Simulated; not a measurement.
**Zr: response to strain**

Take Zr in the hcp (Mg type) structure (space group P6_3/mmc, No. 194; a = 3.230 Å, c = 5.179 Å; relaxed with 0.1 eV smearing) as the base. Axes: x lies along a and z along c of the hexagonal cell.

Strains are applied to the cell and any free atomic positions relax; under biaxial strain the out-of-plane vector relaxes too.

Level of theory: DFT with PBE, PAW potentials and a 420 eV plane-wave cutoff, spin-orbit coupling left out.

Candidates:
(a) biaxial strain +2.00 %, plane normal [001], relaxed out of plane
(b) biaxial strain +1.00 %, plane normal [001], relaxed out of plane
(c) biaxial strain −2.50 %, plane normal [001], relaxed out of plane
(d) biaxial strain −1.50 %, plane normal [001], relaxed out of plane

Problem. Order them by out-of-plane strain, highest first.

Solution. (c) biaxial strain −2.50 %, plane normal [001], relaxed out of plane (+2.26 %), (d) biaxial strain −1.50 %, plane normal [001], relaxed out of plane (+1.29 %), (b) biaxial strain +1.00 %, plane normal [001], relaxed out of plane (-0.79 %), (a) biaxial strain +2.00 %, plane normal [001], relaxed out of plane (-1.54 %)

No phonon test of stability was made. All final runs are without spin polarisation.
